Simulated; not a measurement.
**Ge3N4 (P6₃/m, No. 176; structure not from a measured cell)**

All values below come from r²SCAN (plane waves, PAW).

Settings: plane-wave cutoff 600 eV, 6×6×12 k mesh (along the axes of the cell as run), finite displacements, scalar-relativistic PAW data made under PBE.

Cell: relaxed at this level.

```json
{
 "electronic dielectric constant ε∞ (mean over three axes)": "4.78",
 "dielectric constant ε0 (ions relaxed) (mean over three axes)": "9.33"
}
```

Note: the relaxation could not lower the start's symmetry, so the cell can be a saddle point above a distorted one.

It cost very roughly 4 core-hours of CPU time.
